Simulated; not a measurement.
Slab thickness and the (0001) surface of hexagonal WC: the same cut, mesh and vacuum, all atoms relaxed. Each slab ends in W on top and in C at the bottom, so γ is the mean of two unlike faces, and the work function is that of the W face.

Level of theory: PBE (plane waves to 420 eV, PAW).

```tsv
atoms	thickness (Å)	γ (J/m²)	work function, top face (eV)	rough cost
4	4.0	(withheld)	(withheld)	around 22 core-seconds (rough)
6	6.8	(withheld)	4.98	roughly 40 core-seconds
8	9.7	4.68	4.98	roughly 120 core-seconds
10	12.5	4.69	4.97	roughly 70 core-seconds
12	15.3	4.69	4.96	roughly 90 core-seconds
16	21.0	4.69	4.96	around 3 core-minutes (rough)
20	26.7	4.69	4.96	about 5 core-minutes (a rough figure)
```

Task: Fill in the missing entries.

Result: 
- 4, γ (J/m²): 4.66
- 4, work function, top face (eV): 5.04
- 6, γ (J/m²): 4.67
